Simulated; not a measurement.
Adsorption energy and surface dipole of H on the 1x1 (100) surface of monoclinic ZrO2 (cut with top plane 2 O), one in a 1x1 cell, started at the site 'bridge O-O (span 5.2 Å)', worked from the runs' numbers; total energies count from the potentials' own zero.

Host crystal: monoclinic ZrO2, with a band gap (PBE, scalar-relativistic without spin-orbit coupling).

The numbers are results of PBE (plane waves to 420 eV, PAW), not measurements.

Slab: 25 atoms, 9.4 Å thick at the start under the adsorbate (thin: gaps and levels are the slab's own); k 4x4x1, smearing 0.01 eV, dipole-corrected; 12 atoms held, the rest relaxed; no symmetry held; spin-polarised, no spin-orbit, no U, no dispersion correction. The starting moment vanished. At the end it is bonded to O. In PBE it is, or lies within 0.03 eV of, the lowest of the starts that converged.

| quantity | value |
|---|---|
| slab with the adsorbate | -42602.452 eV |
| clean slab, same cell and mesh | -42587.328 eV |
| reference, ½ H2(g) | -15.872 eV |
| area of the cell | 28.19 Å² |
| change of the step from the bottom to the top vacuum level | -1.655 eV |

Task: What is the adsorption energy against this reference?

Result: E(slab + adsorbate) − E(slab) − E(reference) = 0.75 eV, so in this state the adsorbate is less stable than in the reference, at a coverage of 3.55 a nm².

Task: What dipole does adsorption add to the slab along the outward normal (Helmholtz relation, ε₀ = 0.005526 e/(V·Å))?

Result: p = −ε₀·A·ΔV = 0.258 e·Å = 1.24 D; its positive end points to the vacuum, which lowers the vacuum level.
